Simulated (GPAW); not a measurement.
Input and output of a self-consistent single point for SrMn2As2 (P-3m1, 5 atoms in the cell) (GPAW).

Method of the run: LDA (Perdew-Wang 92), GPAW PAW datasets LDA (gpaw-data 1.0.1) (plane waves; GPAW).

```xyz
5
Lattice="4.0763 0.0000 0.0000 -2.0382 3.5302 0.0000 0.0000 0.0000 7.3515" Properties=species:S:1:pos:R:3 pbc="T T T"
Sr     0.0000     0.0000     0.0000
Mn     2.0382     1.1767     2.8500
Mn     0.0000     2.3535     4.5015
As     2.0382     1.1767     5.2781
As     0.0000     2.3535     2.0734
```
Moments meant for the start (each program seeds them in its own way; μB, in the order of the atoms Sr Mn Mn As As): 0.0 4.0 4.0 0.0 0.0.

Reference input (self-consistent single point, DFT PBEsol, plane waves, GPAW PAW datasets PBEsol (made by gpaw-setup)): spinpol = true; mode = pw; ecut = 850 eV; xc = PBEsol; kpts = 5 5 3; mesh shift (steps) = 0 0 0; occupations.name = fermi-dirac; occupations.width = 0.1 eV; nbands = -9; convergence.density = 1e-05 e/electron; convergence.energy = 1e-05 eV/electron; symmetry.symmorphic = false. This run's input differs from it in these lines:

```diff
@@ -19,3 +19,3 @@
             mode={'name': 'pw', 'ecut': 850},
-            xc='PBEsol',
+            xc='LDA',
             kpts=(5, 5, 3),
```

Its files differ too (potentials: GPAW PAW datasets LDA (gpaw-data 1.0.1)).

Log, with long lists cut:

```
     iter     time        total  log10-change:  magmom
                         energy   eigst   dens
iter:   1 --:--:--   -36.111573                   +8.0222
iter:   2 --:--:--   -36.208708   -0.59  -1.35    +6.6956
iter:   3 --:--:--   -36.131956   -1.19  -1.40    +5.5088
iter:   4 --:--:--   -36.140473   -2.23  -1.49    +5.5148
iter:   5 --:--:--   -36.098139   -2.35  -1.56    +5.3944
iter:   6 --:--:--   -36.085306   -3.73  -2.09    +5.2534
iter:   7 --:--:--   -36.059870   -2.48  -2.16    +5.2019
iter:   8 --:--:--   -36.056546   -3.34  -2.45    +5.2174
iter:   9 --:--:--   -36.052246   -3.39  -2.52    +5.2122
   [... lines left out ...]
iter:  16 --:--:--   -36.051795c  -7.35  -4.06    +5.2049
iter:  17 --:--:--   -36.051831c  -7.06  -4.16    +5.1994
iter:  18 --:--:--   -36.051854c  -7.28  -4.22    +5.1957
iter:  19 --:--:--   -36.051878c  -7.67c -4.29    +5.1936
iter:  20 --:--:--   -36.051888c  -8.45c -4.40    +5.1929
iter:  21 --:--:--   -36.051890c  -8.54c -4.44    +5.1930
iter:  22 --:--:--   -36.051891c  -8.58c -4.65    +5.1931
iter:  23 --:--:--   -36.051891c  -9.57c -4.80    +5.1930
iter:  24 --:--:--   -36.051887c  -9.24c -4.87    +5.1933
iter:  25 --:--:--   -36.051886c  -8.65c -4.98    +5.1933
iter:  26 --:--:--   -36.051886c  -9.21c -5.15c   +5.1934
Converged after 26 iterations.

Dipole moment: (0.000000, -0.000000, -0.000000) |e|*Ang

Total magnetic moment: (0.000000, 0.000000, 5.193382)
Local magnetic moments:
   0 Sr ( 0.000000,  0.000000, -0.000083)
   1 Mn ( 0.000000,  0.000000,  2.510274)
   2 Mn ( 0.000000,  0.000000,  2.510274)
   3 As ( 0.000000,  0.000000, -0.076976)
   4 As ( 0.000000,  0.000000, -0.076976)

Energy contributions relative to reference atoms: (reference = -272147.494659)

Kinetic:        +22.311678
Potential:      -18.173691
External:        +0.000000
XC:             -40.161857
Entropy (-ST):   -0.149706
Local:           +0.046837
SIC:             +0.000000
--------------------------
Free energy:    -36.126739
Extrapolated:   -36.051886

Spin contamination: 0.253467 electrons
Showing only first 2 kpts
                      Up                     Down
   [... lines left out ...]
Fermi level: 6.29338
No gap
   [... lines left out ...]
Energy (eV): -36.051886

Forces in eV/Ang:
  0 Sr    0.00000    0.00000    0.00000
  1 Mn    0.00000    0.00000    0.27739
  2 Mn    0.00000   -0.00000   -0.27739
  3 As   -0.00000    0.00000   -0.66585
  4 As    0.00000    0.00000    0.66585

Stress tensor:
     0.049080     0.000000     0.000000
     0.000000     0.049080    -0.000000
     0.000000    -0.000000     0.052770
Stress (GPa, Voigt): [ 7.8634  7.8634  8.4546 -0.      0.      0.    ]
```

The run converged in 26 iterations. GPAW prints stress with tension positive. Against the reference run the pressure goes from -4.06 to -8.06 GPa, the largest force goes from 0.271 to 0.666 eV/Å and the size of the net moment goes from 1.12 to 1.04 μB/atom.

The starting cell comes from a database of computed structures (which also holds hypothetical and non-ambient phases and stackings), without a prior relaxation at this level. The magnetic order is ferromagnetic, as set by the typed start, whereas real SrMn2As2 is an antiferromagnetic semiconductor; the missing gap, the net moment, the forces and the pressure belong to the ferromagnetic state. With a pressure of about -8 GPa the cell is away from its equilibrium volume at this level.

Cost on one core of a shared machine: roughly 2 min.
